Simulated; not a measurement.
The parent structure is a 16-atom supercell of ZrN in the rock salt structure (space group Fm-3m, No. 225; a = 4.5528 Å) at its relaxed geometry.

Method: PBEsol, PAW, cutoff 420 eV, no spin-orbit coupling, earlier PAW set.

One neutral defect a cell, atoms relaxed at fixed cell.

One change was made to it. Results:

The largest displacement of a host atom from its site in the perfect cell amounts to 0.16 Å; the pressure goes from zero to 22.8 GPa.

Q: Which of these changes matches the shifts?
A. Hf on a Zr site (arrangement B)
B. Hf on a Zr site (arrangement A)
C. As on a N site

A: C, As on a N site. For comparison, the largest displacement of a host atom from its site in the perfect cell in the other runs: Hf on a Zr site (arrangement B) gives 0.03 Å; Hf on a Zr site (arrangement A) gives 0.03 Å.

In so small a cell the defect repeats every few ångströms: this is an ordered compound, not a dilute defect. The final runs are not spin-polarised. An odd electron count without spin: ZrN.
